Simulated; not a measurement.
**Effect of biaxial strain +1.86 %, plane normal [001], relaxed out of plane on AlP**

Take AlP in the zinc blende structure (space group F-43m, No. 216; a = 5.4786 Å) as the base. Axes: x, y, z lie along the cube axes.

Modification: tensile biaxial strain of 1.86 % in the plane normal to [001], as in epitaxy on a mismatched substrate; the out-of-plane cell vector and the atoms relax.

Level of theory: r2SCAN (PAW; 500 eV plane waves; no spin-orbit coupling). Settings: 10×10×10 k-points, 0.05 eV Fermi–Dirac smearing.

```json
[
 {"quantity": "volume per atom", "base": "20.56 Å³", "changed": "20.93 Å³", "shift": "+0.375 Å³"},
 {"quantity": "space group", "base": "F-43m (No. 216)", "changed": "I-4m2 (No. 119)", "shift": "–"},
 {"quantity": "shortest interatomic distance", "base": "2.372 Å", "changed": "2.387 Å", "shift": "+0.015 Å"},
 {"quantity": "energy relative to the base (free energy F)", "base": "0 meV/atom", "changed": "+5.9 meV/atom", "shift": "+5.9 meV/atom"},
 {"quantity": "pressure (mean of the normal stresses, compression positive)", "base": "0.00 GPa", "changed": "-1.63 GPa", "shift": "-1.63 GPa"},
 {"quantity": "band gap", "base": "1.93 eV", "changed": "1.72 eV", "shift": "-0.21 eV"},
 {"quantity": "gap character", "base": "–", "changed": "indirect, Γ → M", "shift": "–"},
 {"quantity": "smallest direct gap", "base": "3.91 eV", "changed": "3.62 eV", "shift": "-0.29 eV"},
 {"quantity": "electron mass", "base": "0.76 mₑ along k, 0.25 mₑ across (at X)", "changed": "0.79 mₑ along k, 0.26 mₑ across (at X)", "shift": "–"},
 {"quantity": "valence-band top at Γ (three highest levels, from the VBM)", "base": "0.00, 0.00, 0.00 eV", "changed": "0.00, -0.17, -0.17 eV", "shift": "–"},
 {"quantity": "out-of-plane strain", "base": "–", "changed": "-1.86 %", "shift": "–"},
 {"quantity": "ratio −ε⊥/ε∥", "base": "–", "changed": "1.00", "shift": "–"},
 {"quantity": "mean in-plane stress (compression positive)", "base": "–", "changed": "-2.4 GPa", "shift": "–"}
]
```

Masses are band curvatures over ±0.01 Å⁻¹ around the edge. Along k means along the line from Γ to the band edge. Whether these cells are dynamically stable was not tested. Labels are those of the standard path for the cell's own space group.
